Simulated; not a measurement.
**A computed series for SnO: response to strain**

Consider SnO in the litharge type structure (space group P4/nmm, No. 129; layered, stacked along the Cartesian z axis).

```
CELL_PARAMETERS angstrom
      3.83618     0.00000     0.00000
      0.00000     3.83618     0.00000
      0.00000     0.00000     4.75736
ATOMIC_POSITIONS crystal
  Sn 0.50000 0.00000 0.24343
  Sn 0.00000 0.50000 0.75657
  O  0.00000 0.00000 0.00000
  O  0.50000 0.50000 0.00000
```

Cartesian axes are those of the cell as printed.

Strains are applied to the cell and any free atomic positions relax; under biaxial strain the out-of-plane vector relaxes too; under stress the whole cell relaxes.

Computed with PBE-D3(BJ)/PAW, without spin-orbit coupling, earlier PAW set.

| change | shortest interatomic distance | band gap | space group |
|---|---|---|---|
| base | 4.234 bohr | zero | P4/nmm (No. 129) |
| biaxial strain −1.36 %, plane normal [001], relaxed out of plane | ___ | zero | P4/nmm (No. 129) |
| isotropic strain +1.19 % | 4.260 bohr | ___ | P4/nmm (No. 129) |
| uniaxial stress, 1 GPa compression along x | ___ | zero | Pmmn (No. 59) |

**Question.** What belongs in the blanks?

**Answer.** 
- biaxial strain −1.36 %, plane normal [001], relaxed out of plane, shortest interatomic distance: 4.210 bohr
- isotropic strain +1.19 %, band gap: 0.27 eV
- uniaxial stress, 1 GPa compression along x, shortest interatomic distance: 4.180 bohr

Beyond what the load breaks, stability against distortions was not tested. All final runs are without spin polarisation. The zero or small gap of SnO can change with the level of theory.
